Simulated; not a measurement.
## Pressure series in Pb

Base system: Pb in the fcc (Cu type) structure (space group Fm-3m, No. 225).

```
CELL_PARAMETERS angstrom
      0.00000     2.51706     2.51706
      2.51706     0.00000     2.51706
      2.51706     2.51706     0.00000
ATOMIC_POSITIONS crystal
  Pb 0.00000 0.00000 0.00000
```

Cell and atoms are relaxed at each pressure.

Method: PBE (PAW, spin-orbit coupling left out), earlier PAW set.

Notes on the quantities. enthalpy: H = E + PV relative to the base's energy.

| case | enthalpy | shortest interatomic distance |
|---|---|---|
| base | – | 3.560 Å |
| pressure −2 GPa | -0.41 eV/atom | 3.629 Å |
| pressure −1 GPa | -0.20 eV/atom | 3.591 Å |
| pressure 1.8 GPa | +0.35 eV/atom | 3.513 Å |
| pressure 4.2 GPa | +0.80 eV/atom | 3.462 Å |
| pressure 9 GPa | +1.65 eV/atom | 3.384 Å |
| pressure 18 GPa | +3.11 eV/atom | 3.281 Å |
| pressure 30 GPa | +4.90 eV/atom | 3.187 Å |
| pressure 45 GPa | +6.96 eV/atom | 3.104 Å |
| pressure 60 GPa | +8.88 eV/atom | 3.042 Å |

Load acts through the strain it causes; cell and atoms are relaxed under it. Stability against distortions was not tested. Measured, Pb leaves this structure (for hcp) near 14 GPa (room temperature; as listed in arXiv:1906.07825).
